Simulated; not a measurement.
A thermal frame of MoS2 (2H layers), cell Mo32S64, with the crystal as the starting point [in the run: it stayed crystalline; mean temperature 953 K (target 940 K); density 4.85 g/cm³, volume +3 % from the start crystal's], from MD with PBE + D3(BJ) at 940 K. The numbers are results of PBE + D3(BJ) (plane waves, PAW), not measurements.

- plane-wave cutoff = 420 eV
- k-points = Γ only
- Fermi-Dirac width = 0.081 eV
- spin = not polarised; no spin-orbit coupling

A check of the k-sampling: on the last frame of the same run a denser mesh moved the PBE + D3(BJ) forces by 0.031 eV/Å rms, the static pressure by -0.35 GPa and the free energy by -14 meV/atom.

```yaml
crystal:
  lattice:
    - [12.66188, 0.00000, 0.00000]
    - [0.00000, 11.04505, 0.00000]
    - [0.00000, 0.00000, 12.54093]
  atoms:
    - { symbol: S, position: [0.12285, 0.07405, 0.38788] }
    - { symbol: S, position: [0.99341, 0.16554, 0.88333] }
    - { symbol: S, position: [0.00846, 0.16916, 0.64580] }
    - { symbol: S, position: [0.11831, 0.06869, 0.14579] }
    - { symbol: S, position: [0.98430, 0.32322, 0.39113] }
    - { symbol: S, position: [0.14237, 0.42478, 0.89654] }
    - { symbol: S, position: [0.11433, 0.41858, 0.64331] }
    - { symbol: S, position: [0.00070, 0.30852, 0.13384] }
    - { symbol: Mo, position: [0.13164, 0.08866, 0.75722] }
    - { symbol: Mo, position: [0.99481, 0.15570, 0.27779] }
    - { symbol: Mo, position: [0.00694, 0.34189, 0.78154] }
    - { symbol: Mo, position: [0.10276, 0.40312, 0.25385] }
    - { symbol: S, position: [0.11172, 0.56995, 0.39226] }
    - { symbol: S, position: [0.99709, 0.67221, 0.89030] }
    - { symbol: S, position: [0.99807, 0.66140, 0.62943] }
    - { symbol: S, position: [0.11951, 0.57321, 0.12163] }
    - { symbol: S, position: [0.99728, 0.80216, 0.39490] }
    - { symbol: S, position: [0.16082, 0.92141, 0.89117] }
    - { symbol: S, position: [0.12398, 0.90939, 0.63024] }
    - { symbol: S, position: [0.00218, 0.82397, 0.13884] }
    - { symbol: Mo, position: [0.11998, 0.58907, 0.77648] }
    - { symbol: Mo, position: [0.99883, 0.64210, 0.24665] }
    - { symbol: Mo, position: [0.01407, 0.83448, 0.76442] }
    - { symbol: Mo, position: [0.12297, 0.89317, 0.26389] }
    - { symbol: S, position: [0.36565, 0.07268, 0.39007] }
    - { symbol: S, position: [0.24225, 0.16436, 0.87770] }
    - { symbol: S, position: [0.26611, 0.18166, 0.62284] }
    - { symbol: S, position: [0.36153, 0.04958, 0.13925] }
    - { symbol: S, position: [0.23929, 0.32770, 0.37220] }
    - { symbol: S, position: [0.37035, 0.42210, 0.88863] }
    - { symbol: S, position: [0.37247, 0.40341, 0.63324] }
    - { symbol: S, position: [0.23659, 0.31958, 0.14142] }
    - { symbol: Mo, position: [0.39649, 0.08862, 0.75180] }
    - { symbol: Mo, position: [0.24291, 0.14902, 0.25854] }
    - { symbol: Mo, position: [0.25874, 0.32623, 0.75558] }
    - { symbol: Mo, position: [0.36040, 0.40360, 0.26105] }
    - { symbol: S, position: [0.36547, 0.56004, 0.38850] }
    - { symbol: S, position: [0.25635, 0.66068, 0.87704] }
    - { symbol: S, position: [0.22880, 0.67051, 0.64199] }
    - { symbol: S, position: [0.36475, 0.56786, 0.13453] }
    - { symbol: S, position: [0.24444, 0.80840, 0.37162] }
    - { symbol: S, position: [0.38355, 0.91912, 0.87056] }
    - { symbol: S, position: [0.38468, 0.92693, 0.62358] }
    - { symbol: S, position: [0.25339, 0.82040, 0.13660] }
    - { symbol: Mo, position: [0.37068, 0.57594, 0.74928] }
    - { symbol: Mo, position: [0.24316, 0.64524, 0.25886] }
    - { symbol: Mo, position: [0.26585, 0.83904, 0.75398] }
    - { symbol: Mo, position: [0.36803, 0.89363, 0.26903] }
    - { symbol: S, position: [0.61601, 0.05205, 0.38788] }
    - { symbol: S, position: [0.51164, 0.16287, 0.88368] }
    - { symbol: S, position: [0.52021, 0.17050, 0.64437] }
    - { symbol: S, position: [0.61691, 0.06091, 0.14239] }
    - { symbol: S, position: [0.48714, 0.31196, 0.38343] }
    - { symbol: S, position: [0.62886, 0.42268, 0.88385] }
    - { symbol: S, position: [0.63037, 0.42276, 0.63230] }
    - { symbol: S, position: [0.48399, 0.30239, 0.12086] }
    - { symbol: Mo, position: [0.63608, 0.09263, 0.75947] }
    - { symbol: Mo, position: [0.49662, 0.13733, 0.25842] }
    - { symbol: Mo, position: [0.51108, 0.33749, 0.76348] }
    - { symbol: Mo, position: [0.61233, 0.39433, 0.25182] }
    - { symbol: S, position: [0.63151, 0.56084, 0.38070] }
    - { symbol: S, position: [0.49111, 0.66256, 0.86935] }
    - { symbol: S, position: [0.48799, 0.66569, 0.61992] }
    - { symbol: S, position: [0.60361, 0.55564, 0.13073] }
    - { symbol: S, position: [0.49868, 0.80846, 0.38828] }
    - { symbol: S, position: [0.62071, 0.92490, 0.88282] }
    - { symbol: S, position: [0.64407, 0.92914, 0.64334] }
    - { symbol: S, position: [0.49734, 0.81139, 0.14742] }
    - { symbol: Mo, position: [0.62682, 0.59415, 0.74618] }
    - { symbol: Mo, position: [0.49256, 0.64291, 0.27046] }
    - { symbol: Mo, position: [0.49733, 0.83278, 0.75654] }
    - { symbol: Mo, position: [0.62350, 0.89853, 0.26484] }
    - { symbol: S, position: [0.86206, 0.06547, 0.39578] }
    - { symbol: S, position: [0.75403, 0.16456, 0.89458] }
    - { symbol: S, position: [0.75154, 0.16909, 0.64495] }
    - { symbol: S, position: [0.86517, 0.07122, 0.16102] }
    - { symbol: S, position: [0.73776, 0.33277, 0.39228] }
    - { symbol: S, position: [0.89068, 0.41688, 0.91013] }
    - { symbol: S, position: [0.88015, 0.41510, 0.65320] }
    - { symbol: S, position: [0.74476, 0.31182, 0.12883] }
    - { symbol: Mo, position: [0.88760, 0.07044, 0.76629] }
    - { symbol: Mo, position: [0.74000, 0.14843, 0.27797] }
    - { symbol: Mo, position: [0.75649, 0.34036, 0.77837] }
    - { symbol: Mo, position: [0.86412, 0.40135, 0.25020] }
    - { symbol: S, position: [0.87409, 0.56974, 0.36256] }
    - { symbol: S, position: [0.73759, 0.67952, 0.87563] }
    - { symbol: S, position: [0.76575, 0.66596, 0.63067] }
    - { symbol: S, position: [0.87344, 0.57134, 0.11507] }
    - { symbol: S, position: [0.74963, 0.81019, 0.37048] }
    - { symbol: S, position: [0.87056, 0.91257, 0.88414] }
    - { symbol: S, position: [0.88901, 0.92024, 0.63650] }
    - { symbol: S, position: [0.73960, 0.82544, 0.13477] }
    - { symbol: Mo, position: [0.87877, 0.58511, 0.76261] }
    - { symbol: Mo, position: [0.73739, 0.65117, 0.24129] }
    - { symbol: Mo, position: [0.75882, 0.84031, 0.75183] }
    - { symbol: Mo, position: [0.88083, 0.89721, 0.26748] }
```

**Question.** Give the forces on atoms 29, 38, 44, 61, 67, 69, 74, 82, 85, 87 (eV/Å), the Kohn-Sham gap at the supercell's Γ point.

**Answer.** 
```csv
atom,Fx Fy Fz
S29,-1.548 -1.019 1.861
S38,0.516 1.477 1.385
S44,-0.833 -0.856 -0.053
S61,-0.924 0.121 -0.513
S67,-2.411 -0.497 -2.310
Mo69,-0.971 -1.364 0.724
S74,0.761 -0.021 -0.393
Mo82,-0.630 1.329 -1.990
S85,-1.618 -0.069 0.875
S87,-0.816 0.650 -0.293
```
- Kohn-Sham gap at the supercell's Γ point = 0.77 eV
